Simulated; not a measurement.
Consider a (110) superlattice of 4 layers of InSb and 12 of CdTe (both in the zinc blende type), in-plane lattice that of InSb; the cell holds In4Sb4Cd12Te12; the substrate's cell, relaxed on its own mesh, departs from cubic by 0.3 %.

Method: PBE (plane waves to 420 eV, PAW). Scalar-relativistic, without spin–orbit coupling; with elements this heavy it can move edges by tenths of an eV. Its k-point mesh 7×5×1, Fermi–Dirac width 0.01 eV.

Predict its period and gap.


```
Item                                                                                                                        Value
-----------------------------------------------------------------------  --------------------------------------------------------
period                                                                                                                    37.46 Å
in-plane lattice vector                                                                                                   4.696 Å
strain of bulk CdTe held on this lattice, in plane and along the normal                           +0.37 and +0.11 %, then -0.18 %
PBE gap of the superlattice over the mesh and listed points off it       under 0.05 eV, a closing that PBE's small gaps can cause
```
